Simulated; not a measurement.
GaN in the zinc blende type, held in plane at the (001) lattices named and relaxed along the normal. Left out are strains over 5 % and unequal in-plane strains.

Levels used, each named beside its values: PBE (plane waves to 420 eV, PAW); r2SCAN (plane waves to 500 eV, PAW); PBE with spin-orbit coupling (plane waves to 420 eV, PAW); HSE06 (plane waves to 420 eV, PAW); HSE06 with spin-orbit coupling (plane waves to 420 eV, PAW). Geometries and values that name no level are of the first. Values not marked SOC have no spin–orbit coupling; PBE gaps are too small against experiment. HSE06 ran on meshes of its own (6×6×4, 5×5×4, 6×6×5); its edges and gaps are taken over the mesh and over extra points off it, mostly where PBE has its edges.

```csv
in-plane lattice of,in-plane strain (%),strain along the normal (%)
SiC,-3.710,3.67
AlN,-3.200,3.18
GaN -3 %,-3.000,2.99
AlN +1 %,-2.230,2.25
AlN +2 %,-1.260,1.28
GaN -1 %,-1.000,1.01
AlN +3 %,-0.2900,0.30
BP,0,0.00
ZnO,1.530,withheld
GaN +2 %,2.000,-2.13
```

Question: Fit y = a + b x to the rows shown by least squares, with x the second column and y the third, and predict the withheld row.

Answer: The fit gives a = -0.031 and b = -1.01, with a root-mean-square miss of 0.040 on the rows shown. At x = 1.530 it predicts -1.58; the run gives -1.61, a miss of +0.03.
